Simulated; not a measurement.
The starting structures come from a database of crystals and need not be the phases stable at ambient conditions.

 Where the default PAW files enter, the runs use the earlier of the program's two default sets.

# Evanescent states of MgPdF$_{6}$ (R-3, not sure to be the ambient phase, 8 atoms a cell, 11.9 Å³ an atom) along the normal of (110)

Calculation: PBEsol (plane waves, PAW).

No gap correction and no spin-orbit coupling.

Energies count from the valence-band top; κ is the least over a 6×4 mesh across the current.

```tsv
E (eV)	κ (1/Å)	where
0.06	0.200	off Γ
0.17	0.340	off Γ
0.28	0.437	off Γ
0.39	0.516	off Γ
0.49	___	off Γ
0.60	___	off Γ
0.71	___	off Γ
0.82	___	off Γ
0.94	___	off Γ
1.04	___	off Γ
1.16	___	off Γ
1.26	___	off Γ
1.38	___	off Γ
1.49	___	off Γ
1.59	0.452	off Γ
1.71	0.407	off Γ
1.81	0.336	off Γ
1.93	0.123	off Γ
```

### Question
Fill in the missing entries.

### Answer

- 0.49, κ (1/Å): 0.524
- 0.60, κ (1/Å): 0.531
- 0.71, κ (1/Å): 0.535
- 0.82, κ (1/Å): 0.538
- 0.94, κ (1/Å): 0.539
- 1.04, κ (1/Å): 0.537
- 1.16, κ (1/Å): 0.532
- 1.26, κ (1/Å): 0.525
- 1.38, κ (1/Å): 0.507
- 1.49, κ (1/Å): 0.483
